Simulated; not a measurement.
Consider the following.

```xyz
5
Lattice="3.9723 0.0053 0.0053 0.0053 3.9723 0.0053 0.0053 0.0053 3.9723" Properties=species:S:1:pos:R:3 pbc="T T T"
Ba     1.9914     1.9914     1.9914
Ti     0.0000     0.0000     0.0000
O      1.9862     0.0026     0.0026
O      0.0026     1.9862     0.0026
O      0.0026     0.0026     1.9862
```

These are PBEsol with spin-orbit coupling, rigid bands (plane waves, PAW) values and carry that method's errors. Condition of this run: uniaxial stress along [111] of -1 GPa (compression positive) (the target of the relaxation). How the cell was made: cell and atoms relaxed with PBEsol, then loaded as said.

What conductivity effective mass do dilute holes have at 300 K?

1.90 mₑ.

Predict the electron conductivity mass (n e² τ/σ) at 300 K, by direction if it differs.

0.70 mₑ.

And the band gap?

1.79 eV at this level; semilocal functionals usually fall short of the measured gap.

Rigid bands, one relaxation time for all states, no polarons.

BaTiO3 under load (space group R-3m) is not the form stable at room temperature and pressure; it is the high-temperature cubic perovskite stretched along [111], with Ti kept at the centre of its octahedron by symmetry. Without that constraint, Ti would move off centre at low temperature, and the ferroelectric distortion is left out of these values.
